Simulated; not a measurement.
System: BeBr2 (Ibam, No. 72). Method: LDA (PAW).

Settings: plane-wave cutoff 500 eV, 10×10×10 k mesh, gaussian smearing 0.02 eV, scalar-relativistic PAW data made under PBE.

Cell (relaxed at this level):

```xyz
6
Lattice="-2.6820 5.0210 2.7145 2.6820 -5.0210 2.7145 2.6820 5.0210 -2.7145" Properties=species:S:1:pos:R:3 pbc="T T T"
Be     0.0000     0.0000     1.3572
Be     0.0000     0.0000     4.0717
Br     1.1906     1.1926     0.0000
Br     1.4914     3.8285     2.7145
Br     1.1906    -1.1926     2.7145
Br     1.4914     6.2136     0.0000
```

Predict the band gap.


- band gap = 4.95 eV (on the SCF k mesh)

Note: the volume lies 9 % below that of the published cell.

Spin–orbit coupling is not included.

The result took very roughly 6 core-minutes.

The program is a quantum-chemistry and plane-wave code.
